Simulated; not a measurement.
Starting geometry of a relaxation of a model of amorphous Ti₂₀O₄₃Sb₂, as a machine-learned potential (CHGNet) left it. It is a model cell: composition and starting density were chosen by hand, and all elements were melted together.

```
CELL_PARAMETERS angstrom
      9.36885     0.00000     0.00000
      0.00000     9.36885     0.00000
      0.00000     0.00000     9.36885
ATOMIC_POSITIONS crystal
  Ti 0.35723 0.78294 0.44958
  Ti 0.89055 0.06862 0.73838
  Ti 0.82511 0.66351 0.06431
  Ti 0.53592 0.16708 0.23171
  Ti 0.20405 0.05637 0.37955
  Ti 0.68757 0.87917 0.38826
  Ti 0.51294 0.32262 0.96298
  Ti 0.99708 0.65854 0.72624
  Ti 0.04232 0.35180 0.18806
  Ti 0.76379 0.00764 0.02527
  Ti 0.21918 0.51006 0.50133
  Ti 0.18262 0.95220 0.74779
  Ti 0.52623 0.71651 0.12797
  Ti 0.25980 0.13259 0.04804
  Ti 0.48752 0.26752 0.54290
  Ti 0.67031 0.54133 0.73696
  Ti 0.54708 0.93571 0.71866
  Ti 0.83793 0.16142 0.43812
  Ti 0.20212 0.33126 0.80407
  Ti 0.35873 0.66370 0.82198
  O  0.52242 0.12269 0.66278
  O  0.63494 0.24062 0.40102
  O  0.80860 0.73823 0.33088
  O  0.95822 0.53987 0.14019
  O  0.77486 0.98586 0.52720
  O  0.85535 0.62992 0.87110
  O  0.35543 0.70675 0.03209
  O  0.90096 0.11254 0.92968
  O  0.25669 0.94402 0.56254
  O  0.08530 0.47739 0.73138
  O  0.40330 0.04357 0.14520
  O  0.81081 0.62587 0.61381
  O  0.36720 0.20658 0.88697
  O  0.38142 0.16174 0.39411
  O  0.50802 0.80605 0.30077
  O  0.55661 0.69220 0.78970
  O  0.88526 0.27784 0.26711
  O  0.63058 0.16309 0.03660
  O  0.15102 0.16594 0.21139
  O  0.12032 0.14258 0.74680
  O  0.37884 0.89821 0.80976
  O  0.71918 0.97124 0.81461
  O  0.66592 0.40256 0.87426
  O  0.57679 0.43958 0.60168
  O  0.05230 0.64172 0.51373
  O  0.12608 0.41785 0.35065
  O  0.64886 0.83207 0.03854
  O  0.33705 0.60087 0.37372
  O  0.65384 0.57079 0.12590
  O  0.91197 0.84950 0.07183
  O  0.02493 0.08926 0.44299
  O  0.15018 0.73114 0.84933
  O  0.45531 0.33153 0.15056
  O  0.31155 0.66687 0.62412
  O  0.29980 0.35058 0.59928
  O  0.36694 0.47118 0.86259
  O  0.71383 0.02362 0.25134
  O  0.22368 0.87193 0.31055
  O  0.13850 0.31997 0.99333
  O  0.16975 0.97422 0.97643
  O  0.85219 0.22858 0.62269
  O  0.53947 0.84278 0.54359
  O  0.99302 0.88950 0.70915
  Sb 0.87483 0.55449 0.41933
  Sb 0.13904 0.78664 0.08151
```

All values below come from PBE, scalar-relativistic without spin-orbit coupling (plane waves to 420 eV, PAW). Sampling: the zone centre alone; Fermi-Dirac width 0.02 eV; no spin polarisation. The cell may change its volume and shape.

Bonds are counted up to Ti-Ti 3.12 Å, Ti-O 2.54 Å, Ti-Sb 3.09 Å, O-O 1.58 Å, O-Sb 2.46 Å, Sb-Sb 3.25 Å. Two cations that share two anions don't count as bonded, nor two that share one unless they lie closer than Ti-Ti 3.04 Å, Ti-Sb 3.01 Å, Sb-Sb 2.97 Å.

### Question
What does the relaxation do?

### Answer
The energy falls by 13 meV/atom in 21 steps, and the largest force component goes from 0.57 to 0.019 eV/Å. The calculation finished and met its thresholds. The volume changes by +3.1 %, to 847.9 Å³ (the energy change holds a step of up to some meV/atom where a fresh plane-wave basis is taken at the new cell). Stress components of up to 0.0 GPa stay. Mean coordination at one set of cut-offs (metal atoms count anions alone where O, N, F or Cl are present): Ti 5.45 to 5.30, O 2.72 to 2.63, Sb 4.00 to 3.50.

### Question
Which 6 atoms move most, and how (Å, apart from the cell's own change and a common shift)?

### Answer

| atom | dx | dy | dz |
|---|---|---|---|
| Ti2 | -0.31 | -0.23 | -0.31 |
| O28 | -0.15 | -0.08 | -0.40 |
| O51 | -0.10 | -0.20 | -0.25 |
| O61 | -0.02 | -0.18 | -0.29 |
| O40 | 0.29 | 0.15 | 0.00 |
| Ti18 | -0.08 | -0.18 | -0.24 |
